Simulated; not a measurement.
# AlP, thickness series

The parent structure is AlP in the zinc blende structure (space group F-43m, No. 216).

```
AlP
1.0
    0.00000     2.75388     2.75388
    2.75388     0.00000     2.75388
    2.75388     2.75388     0.00000
P Al
1 1
Direct
  0.25000   0.25000   0.25000
  0.00000   0.00000   0.00000
```

Cartesian axes are those of the cell as printed.

Free-standing slabs (2 atom(s) a layer) normal to [110] with 15 Å of vacuum; in-plane cell held at bulk.

The values are results of PBE/PAW, no spin-orbit coupling, not measurements.

Notes on the quantities. excess energy per area of both faces: slab less bulk energy over the cell's area: twice a surface energy.

| case | shortest interatomic distance | gap character | band gap | excess energy per area of both faces |
|---|---|---|---|---|
| base | 2.385 Å | – | 1.63 eV | – |
| 1 layer | 2.192 Å | direct at U | 0.38 eV | – |
| 2 layers | 2.300 Å | indirect, Z–U (30 % along) → Γ–X (90 % along) | 2.30 eV | 1.41 J/m² |
| 3 layers | 2.334 Å | indirect, Z → X | 0.44 eV | 1.91 J/m² |
| 4 layers | 2.337 Å | indirect, Γ → k = (0.444, 0, 0) in the run's primitive reciprocal basis | 1.44 eV | 1.77 J/m² |
| 5 layers | 2.331 Å | indirect, Γ → X | 1.06 eV | 1.80 J/m² |
| 6 layers | 2.333 Å | indirect, Γ → X | 1.29 eV | 1.79 J/m² |
| 7 layers | 2.332 Å | indirect, Γ → X | 1.10 eV | 1.80 J/m² |

The excess energy carries the mismatch between the slab's and the bulk's meshes. Whether these cells are dynamically stable was not tested. Labels are those of the standard path for the cell's own space group.
